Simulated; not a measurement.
The parent structure is WS₂ (space group R3m, No. 160; a = 3.158 Å, c = 18.126 Å (hexagonal axes); layered, stacked along the Cartesian z axis).

The values are results of DFT with PBE-D3(BJ), PAW potentials and a 420 eV plane-wave cutoff, scalar-relativistic without spin-orbit coupling, earlier PAW set, not measurements.

Before the change:

```
Item                            Result
-----------------------------  -------
Band gap                       0.91 eV
Shortest interatomic distance  2.407 Å
```

One thing is altered: the layers are restacked (one layer a cell, next layer not shifted, start P-6m2; a/√3 is a third of the long diagonal of a hexagonal layer's cell, and shifts in brackets are in units of the in-plane vectors) and relaxed.

Starting cell:

```
CELL_PARAMETERS angstrom
     -1.57879    -2.73455     0.00000
     -1.57879     2.73455     0.00000
      0.00000     0.00000    -6.04186
ATOMIC_POSITIONS crystal
  S  0.66667 0.33333 0.00000
  W  0.00000 0.00000 0.73961
  S  0.66667 0.33333 0.47942
```

Problem. Estimate the effect on the layer repeat distance.

Solution. The layer repeat distance amounts to 6.65 Å.

Problem. Estimate the effect on the band gap.

Solution. The band gap grows by 0.37 eV (0.91 eV → 1.28 eV).

Problem. How does this affect the shortest interatomic distance?

Solution. The shortest interatomic distance stays essentially unchanged (2.407 Å against 2.408 Å).

With W present, leaving out spin-orbit coupling can change the band edges. Stability against distortions was not tested.
